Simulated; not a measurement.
```
CELL_PARAMETERS angstrom
      3.96717     3.96717     3.95957
      3.96014    -3.96014     3.95957
      3.96014    -3.96014    -3.95957
ATOMIC_POSITIONS crystal
  Pt 0.00316 0.74342 0.75658
  Pt 0.25143 0.99934 0.75078
  Pt 0.00301 0.49850 0.50150
  Pt 0.49699 0.25150 0.74850
  Pt 0.25143 0.74922 0.50066
  Pt 0.75000 0.50005 0.75005
  Pt 0.00316 0.25342 0.24658
  Pt 0.49684 0.99658 0.50342
  Pt 0.24857 0.50078 0.24934
  Au 0.75000 0.24981 0.49981
  Pt 0.49699 0.75150 0.24850
  Pt 0.00301 0.99850 0.00150
  Pt 0.24857 0.25066 0.99922
  Au 0.75000 0.00019 0.25019
  Pt 0.49684 0.50658 0.99342
  Pt 0.75000 0.74995 0.99995
```

Computed with r2SCAN (plane waves to 500 eV, PAW). Scalar-relativistic, without spin–orbit coupling. Its k-point mesh 6×6×6, Fermi–Dirac width 0.05 eV.

Problem. Give the composition and order of this alloy cell, and its volume and bond lengths.

Solution. A 16-atom cell of (Au,Pt) started in the face-centred cubic structure, site fractions Au 0.125, Pt 0.875, short-range order -0.05 among the nearest mixed sites of the first mixed sublattice (0 is random, a negative value favours unlike neighbours), space group Fmmm at the end, a special quasirandom arrangement, a small periodic model of the random alloy.
volume per atom: 15.55 Å³
Pt–Pt bonds (within 1.22 times the sum of covalent radii): 2.796 Å on average, from 2.761 to 2.841 (73)
Au–Pt bonds (within 1.22 times the sum of covalent radii): 2.820 Å on average, from 2.803 to 2.837 (22)
Au–Au bonds (within 1.22 times the sum of covalent radii): 2.796 Å on average, from 2.796 to 2.796 (1)
